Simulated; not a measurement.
Consider this model of 3C silicon carbide, Si vacancy. The frame is taken from a snapshot of dynamics held at 150 K (mean kinetic temperature of the stretch 152 K), run with the CHGNet potential and a short-range wall. The name is that of the starting crystal, which the dynamics can distort; the cell is held at a set size, which can lie a per cent or two off the relaxed lattice, and any defect was built in by hand and is neutral. The stretch lasted under a few ps.

```
CELL_PARAMETERS angstrom
      8.88552     0.00000     0.00000
      0.00000     8.88552     0.00000
      0.00000     0.00000     8.88552
ATOMIC_POSITIONS crystal
  Si 0.99979 0.00028 0.00597
  C  0.12359 0.11972 0.37090
  Si 0.99448 0.25483 0.24790
  C  0.12839 0.37430 0.12483
  Si 0.24560 0.00334 0.24408
  C  0.38172 0.12754 0.13188
  Si 0.24758 0.24638 0.00591
  C  0.37978 0.37017 0.37680
  Si 0.00044 0.99339 0.49669
  C  0.13401 0.11590 0.89789
  C  0.14694 0.39628 0.60044
  Si 0.25391 0.00444 0.76876
  C  0.37325 0.12407 0.62558
  Si 0.24879 0.24482 0.50396
  C  0.37633 0.38593 0.87930
  Si 0.99753 0.49943 0.00001
  C  0.12205 0.63003 0.36844
  Si 0.00615 0.75056 0.24737
  C  0.12489 0.87596 0.12107
  Si 0.24824 0.50200 0.24927
  C  0.37739 0.61972 0.12617
  Si 0.25549 0.74254 0.00221
  C  0.36868 0.87734 0.37805
  Si 0.99708 0.49701 0.50385
  C  0.12850 0.62312 0.87956
  Si 0.00901 0.75277 0.75790
  C  0.12972 0.87651 0.62601
  Si 0.24727 0.49939 0.74866
  C  0.37659 0.62752 0.62157
  Si 0.24765 0.75134 0.49662
  C  0.37726 0.87468 0.88156
  Si 0.50369 0.00120 0.99933
  C  0.62044 0.11848 0.37219
  Si 0.49836 0.24590 0.25357
  C  0.61994 0.37921 0.12087
  Si 0.74726 0.99341 0.25238
  C  0.87415 0.12728 0.12990
  Si 0.74967 0.25623 0.99855
  C  0.87082 0.37546 0.37207
  Si 0.49593 0.00533 0.49508
  C  0.62449 0.12334 0.86720
  Si 0.49463 0.25169 0.75528
  C  0.62390 0.37875 0.61647
  Si 0.75445 0.99749 0.74095
  C  0.86179 0.10293 0.60372
  Si 0.75736 0.23734 0.49892
  C  0.85983 0.39887 0.88874
  Si 0.51033 0.51524 0.99640
  C  0.62675 0.62692 0.37356
  Si 0.49169 0.74531 0.25507
  C  0.62730 0.87391 0.12810
  Si 0.74830 0.48913 0.24899
  C  0.87175 0.62174 0.12442
  Si 0.74825 0.74532 0.99571
  C  0.88053 0.86762 0.37155
  Si 0.50019 0.50607 0.49741
  C  0.62387 0.63764 0.86558
  Si 0.49253 0.75343 0.74229
  C  0.62399 0.87002 0.62738
  Si 0.75032 0.50324 0.74804
  C  0.88048 0.62777 0.62659
  Si 0.75196 0.74787 0.50206
  C  0.87234 0.88170 0.87590
```

These are PBE, scalar-relativistic without spin-orbit coupling (plane waves to 420 eV, PAW) values and carry that method's errors. Sampling: a 2×2×2 Γ-centred mesh; Fermi-Dirac width 0.01 eV; collinear spin, started from moments on atoms next to the defect (it ended at a net 2.0 μB; no other start was tried, so the spin state can be metastable).

Problem. What static pressure (without the ions' kinetic part) does the frame have on this sampling and cutoff?

Solution. -5.93 GPa

Problem. List the forces that the calculation returns.

Solution. 
| atom | Fx | Fy | Fz |
|---|---|---|---|
| Si1 | -1.36 | 0.29 | -0.55 |
| C2 | -0.40 | 1.18 | 0.50 |
| Si3 | 1.16 | -0.72 | 0.37 |
| C4 | -1.08 | 0.32 | 0.29 |
| Si5 | 0.80 | -0.54 | 0.75 |
| C6 | -1.02 | -0.93 | -1.33 |
| Si7 | 1.30 | 1.79 | 0.04 |
| C8 | -0.90 | 1.09 | -0.14 |
| Si9 | 1.00 | 0.00 | -0.01 |
| C10 | 0.55 | -0.46 | -0.56 |
| C11 | -0.50 | -0.65 | 0.68 |
| Si12 | -0.68 | -0.54 | -2.60 |
| C13 | -0.07 | 0.24 | 1.11 |
| Si14 | 0.19 | -0.32 | -1.15 |
| C15 | -0.26 | -1.20 | -0.34 |
| Si16 | 1.18 | 0.30 | 0.52 |
| C17 | 0.87 | -1.00 | 0.88 |
| Si18 | -1.54 | -0.19 | -0.65 |
| C19 | 0.67 | -0.78 | 0.32 |
| Si20 | 0.43 | -1.16 | 0.31 |
| C21 | -0.12 | 0.89 | 0.17 |
| Si22 | -0.47 | 1.03 | 0.01 |
| C23 | 0.33 | -0.09 | -1.03 |
| Si24 | -0.48 | 1.04 | -1.23 |
| C25 | -0.26 | 0.04 | -0.43 |
| Si26 | -0.93 | 0.32 | -0.89 |
| C27 | -0.20 | 0.03 | 0.88 |
| Si28 | 1.00 | 0.45 | 0.74 |
| C29 | -0.92 | -0.05 | -0.21 |
| Si30 | -0.08 | 0.13 | 0.72 |
| C31 | 0.04 | -0.42 | -0.27 |
| Si32 | 0.49 | -0.17 | 0.64 |
| C33 | 0.90 | 0.59 | 0.07 |
| Si34 | 0.67 | 1.13 | -0.43 |
| C35 | 0.38 | -0.65 | 0.58 |
| Si36 | 0.73 | 0.37 | -0.30 |
| C37 | -0.61 | -0.17 | -0.58 |
| Si38 | -0.25 | -1.23 | -0.21 |
| C39 | 0.78 | -0.81 | 1.04 |
| Si40 | 0.08 | -1.42 | 1.25 |
| C41 | 0.49 | 0.48 | 0.71 |
| Si42 | 0.79 | 0.73 | -1.20 |
| C43 | 0.64 | -0.89 | 1.31 |
| Si44 | -1.17 | -0.12 | 1.68 |
| C45 | 0.75 | -0.12 | 0.21 |
| Si46 | -2.08 | 2.47 | -0.62 |
| C47 | -0.44 | -0.97 | -0.01 |
| Si48 | -1.32 | -1.72 | -0.02 |
| C49 | -0.21 | -0.48 | 0.00 |
| Si50 | 1.33 | 1.20 | -0.36 |
| C51 | -0.86 | -0.66 | -0.61 |
| Si52 | -0.43 | 2.09 | -0.16 |
| C53 | 0.39 | 0.27 | 0.15 |
| Si54 | 0.46 | 1.50 | 0.70 |
| C55 | -0.93 | 0.43 | 0.28 |
| Si56 | 0.35 | -1.15 | 0.01 |
| C57 | -0.16 | -1.02 | 0.38 |
| Si58 | 0.75 | 0.31 | 0.97 |
| C59 | -0.15 | 0.91 | -1.46 |
| Si60 | -0.48 | 0.14 | -1.03 |
| C61 | -0.11 | -0.27 | 0.38 |
| Si62 | 0.06 | 0.05 | -0.45 |
| C63 | 0.91 | -0.93 | 0.15 |
(forces in eV/Å)
